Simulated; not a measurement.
```yaml
crystal:
  lattice:
    - [8.25850, 0.00000, 0.00000]
    - [-4.12925, 7.15207, 0.00000]
    - [0.00000, 0.00000, 21.50000]
  atoms:
    - { symbol: Al, position: [0.21495, 0.23913, 0.45246] }
    - { symbol: Al, position: [0.33333, 0.66667, 0.42134] }
    - { symbol: Al, position: [0.47335, 0.09002, 0.42545] }
    - { symbol: Al, position: [0.61666, 0.52665, 0.42545] }
    - { symbol: Al, position: [0.76087, 0.97583, 0.45246] }
    - { symbol: Al, position: [0.90998, 0.38334, 0.42545] }
    - { symbol: Al, position: [0.02417, 0.78505, 0.45246] }
    - { symbol: N, position: [0.23553, 0.02410, 0.44926] }
    - { symbol: N, position: [0.37789, 0.47073, 0.42172] }
    - { symbol: N, position: [0.52927, 0.90717, 0.42172] }
    - { symbol: N, position: [0.66667, 0.33333, 0.41973] }
    - { symbol: N, position: [0.78857, 0.76447, 0.44926] }
    - { symbol: N, position: [0.97590, 0.21143, 0.44926] }
    - { symbol: N, position: [0.09283, 0.62211, 0.42172] }
    - { symbol: Al, position: [0.90998, 0.52665, 0.57455] }
    - { symbol: Al, position: [0.76087, 0.78505, 0.54754] }
    - { symbol: Al, position: [0.02417, 0.23913, 0.54754] }
    - { symbol: Al, position: [0.33333, 0.66667, 0.57866] }
    - { symbol: Al, position: [0.21495, 0.97583, 0.54754] }
    - { symbol: Al, position: [0.47335, 0.38334, 0.57455] }
    - { symbol: Al, position: [0.61666, 0.09002, 0.57455] }
    - { symbol: N, position: [0.97590, 0.76447, 0.55073] }
    - { symbol: N, position: [0.78857, 0.02410, 0.55073] }
    - { symbol: N, position: [0.09283, 0.47073, 0.57828] }
    - { symbol: N, position: [0.37790, 0.90717, 0.57828] }
    - { symbol: N, position: [0.23553, 0.21143, 0.55073] }
    - { symbol: N, position: [0.52927, 0.62210, 0.57828] }
    - { symbol: N, position: [0.66667, 0.33333, 0.58027] }
```

Computed with PBE+D3(BJ) (plane waves to 420 eV, PAW). Spin–orbit coupling is left out; PBE gaps are too small against experiment. Its k-point mesh 6×6×1, Fermi–Dirac width 0.01 eV. A dipole correction is on.

Task: Name the layers and their stacking, and give its binding and gap.

Result: 2 layers of AlN-ML, twisted by 21.8° from the antiparallel setting (AlN-ML a predicted or substrate-bound sheet, here free).
step of the vacuum level across the stack (top less bottom): 0.00 eV
interaction energy of the frozen layers: -98.4 meV/Å²
bonding between the layers: chemical, by the spacing and the binding; the sheets are no longer the free ones
interaction energy without the D3 term at this geometry: -69.8 meV/Å²
PBE gap over the mesh and listed points off it: 2.29 eV
valence and conduction edges under the vacuum level of the lower face: 5.15 and 2.86 eV
